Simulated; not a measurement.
# By hand: energy of one form of Mg(GaN)5 over another

Subject: the energy of one form of Mg(GaN)5 over another. The value is E(A) − E(B), in meV per atom.

A: Mg(GaN)5 (P6₃/mmc), 22 atoms in the cell; this is a structure built by hand that this text hasn't matched to a measured one; metallic (partly filled levels) with PBE.
```yaml
crystal:
  lattice:
    - [3.19824, 0.00000, 0.00000]
    - [-1.59912, 2.76976, 0.00000]
    - [0.00000, 0.00000, 31.86056]
  atoms:
    - { symbol: N, position: [0.33333, 0.66667, 0.75000] }
    - { symbol: Ga, position: [0.66667, 0.33333, 0.75000] }
    - { symbol: Ga, position: [0.33333, 0.66667, 0.84346] }
    - { symbol: N, position: [0.66667, 0.33333, 0.86806] }
    - { symbol: Ga, position: [0.66667, 0.33333, 0.92811] }
    - { symbol: N, position: [0.33333, 0.66667, 0.95645] }
    - { symbol: Ga, position: [0.33333, 0.66667, 0.65654] }
    - { symbol: N, position: [0.66667, 0.33333, 0.63194] }
    - { symbol: Ga, position: [0.66667, 0.33333, 0.57189] }
    - { symbol: N, position: [0.33333, 0.66667, 0.54355] }
    - { symbol: Mg, position: [0.00000, 0.00000, 0.00000] }
    - { symbol: N, position: [0.66667, 0.33333, 0.25000] }
    - { symbol: Ga, position: [0.33333, 0.66667, 0.25000] }
    - { symbol: Ga, position: [0.66667, 0.33333, 0.34346] }
    - { symbol: N, position: [0.33333, 0.66667, 0.36806] }
    - { symbol: Ga, position: [0.33333, 0.66667, 0.42811] }
    - { symbol: N, position: [0.66667, 0.33333, 0.45645] }
    - { symbol: Ga, position: [0.66667, 0.33333, 0.15654] }
    - { symbol: N, position: [0.33333, 0.66667, 0.13194] }
    - { symbol: Ga, position: [0.33333, 0.66667, 0.07189] }
    - { symbol: N, position: [0.66667, 0.33333, 0.04355] }
    - { symbol: Mg, position: [0.00000, 0.00000, 0.50000] }
```

B: Mg(GaN)5 (P3m1), 11 atoms in the cell; this is a structure built by hand that this text hasn't matched to a measured one.
```
CELL_PARAMETERS angstrom
      3.19264     0.00000     0.00000
     -1.59632     2.76491     0.00000
      0.00000     0.00000    15.30358
ATOMIC_POSITIONS crystal
  N  0.33333 0.66667 0.01407
  Ga 0.66667 0.33333 0.06629
  N  0.66667 0.33333 0.19309
  Ga 0.33333 0.66667 0.23838
  N  0.33333 0.66667 0.36524
  Ga 0.66667 0.33333 0.41078
  N  0.66667 0.33333 0.53764
  Ga 0.33333 0.66667 0.58313
  N  0.33333 0.66667 0.70988
  Ga 0.66667 0.33333 0.75937
  Mg 0.00000 0.00000 0.91117
```

Method: PAW, neutral cells at 0 K with nuclei at rest, on structures from PBE. The program runs with its default PAW set. Other levels take these structures. The lattices are those relaxed with PBE, so at other levels the solids can be strained, which adds to the spread. Larger cells are relaxed on a coarser mesh till forces fall under 0.03 eV/Å, which some starts already meet. A dispersion term (D3(BJ), or D4 for r2SCAN) was computed beside these levels and is taken off wherever the name lacks it. No phonons were computed, so the higher form may be unstable once its symmetry is let go.

Total energies of the cells in eV, at zero smearing width. They compare only within one column; the weights balance every element.

```json
[
 {"cell": "A: Mg(GaN)5 (P6₃/mmc)", "atoms": "22", "weight": "+1", "r2SCAN": "-45610.19816", "PBE+D3(BJ)": "-45526.77531"},
 {"cell": "B: Mg(GaN)5 (P3m1)", "atoms": "11", "weight": "−2", "r2SCAN": "-22807.84073", "PBE+D3(BJ)": "-22765.84618"}
]
```

r2SCAN: (-45610.19816) − 2 × (-22807.84073) = 5.483 eV; dividing by 22 atoms gives 249 meV/atom.

PBE+D3(BJ): (-45526.77531) − 2 × (-22765.84618) = 4.917 eV; dividing by 22 atoms gives 224 meV/atom.

What follows from the r2SCAN value: Against the thermal energy at 300 K, k_BT = 25.9 meV, the difference of 249.2 meV per atom is 9.6 k_BT. To turn the order at 1000 K, where k_BT = 86.2 meV, the higher one would need 2.9 k_B per atom more entropy.
